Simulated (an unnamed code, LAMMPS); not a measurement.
# Ge well of 13 atomic layers along [001] in random Si0.2Ge0.8, interfaces graded over 8 layers

Cell 17.11 × 17.11 × 57.39 Å, Si92Ge628, 720 atoms. Prepared with Tersoff's 1989 multicomponent potential (SiCGe.tersoff) (LAMMPS): minimisation of the atoms' positions in this fixed cell, which leaves the potential under 3.3 GPa of tension. 

That structure was relaxed on in the same fixed cell with PBE, support functions at accuracy medium on the grid of 370 eV in the unnamed code. Basis: localised support functions (accuracy medium) on a full density matrix. k-points: zone centre alone; occupations: Fermi-Dirac, 0.010 eV; spin polarisation not allowed. Spin-orbit coupling is left out.

What does DFT change in the classical structure?

The energy falls by 0.4 meV an atom over 3 steps; atoms move by 0.021 Å root mean square, 0.05 Å at most.
| quantity | classical minimum | after DFT steps |
|---|---|---|
| 4-fold atoms (%) | 100.0 | 100.0 |
| spread of bond angles (°) | 0.7 | 0.9 |
